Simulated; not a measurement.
Take ZrSe2 in the CdI2 type structure (space group P-3m1, No. 164; a = 3.6598 Å, c = 5.8412 Å; layered, stacked along the Cartesian z axis; relaxed with 0.1 eV smearing) as the base. Axes: x lies along a and z along c of the hexagonal cell.

The values are results of PBEsol-D3(BJ), spin-orbit coupling left out, not measurements. At this level the base is a semimetal (bands overlap by 0.39 eV) and its cell is clearly too small along both a and c, whereas real ZrSe2 is a semiconductor. The stiffness belongs to this contracted, semimetallic state and shouldn't be taken as the real crystal's.

Perturbation: uniaxial strain ε_zz = −1.50 %, all other strain components held at zero, atoms relaxed at fixed cell.

Question: Predict the stress tensor and what it implies for the stiffness.

Answer: Stress of the strained cell less that of the base (GPa, compression positive):
```
    0.3     0.0     0.0
    0.0     0.3     0.0
    0.0     0.0     1.4
```

Then −Δσ_ii/ε with ε = -0.0150 gives secant stiffness values (nonlinear terms included at this strain): C33 ≈ 92 GPa, C13 ≈ 20 GPa and C23 ≈ 20 GPa.

Whether these cells are dynamically stable was not tested. The final runs are not spin-polarised.
